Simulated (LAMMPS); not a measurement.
Size effects in liquid Pd at 2010 K and zero pressure.

All values are model results, not measurements: classical MD, pair style eam, the elements' _u3.eam files (universal-3 set of Foiles, Baskes and Daw); code LAMMPS.

| atoms | volume | first peak of g(r) | D(Pd) | rough cost (core-seconds per simulated ps) |
|---|---|---|---|---|
| 108 | 16.616 ± 0.007 Å³/atom | 2.57 Å, height 2.4 | (5.2 ± 0.6) × 10^-5 cm²/s | 0.06 |
| 256 | 16.648 ± 0.004 Å³/atom | 2.64 Å, height 2.4 | (5.6 ± 0.3) × 10^-5 cm²/s | 0.21 |
| 4000 | 16.647 ± 0.002 Å³/atom | 2.66 Å, height 2.4 | (6.17 ± 0.08) × 10^-5 cm²/s | 4 |
| 16384 | 16.651 ± 0.001 Å³/atom | 2.64 Å, height 2.4 | (6.24 ± 0.04) × 10^-5 cm²/s | 11 |

Periodic images slow diffusion in small cells, by a term that falls as 1/L. The peak positions come from a noisy histogram with bins of 0.04 Å, so their differences are no evidence of a size effect. Costs are rough.

Errors of D are the spread over four groups of atoms in one short run; a floor of about 5 %, a picked value, is safer.

Errors shown are sampling errors alone.
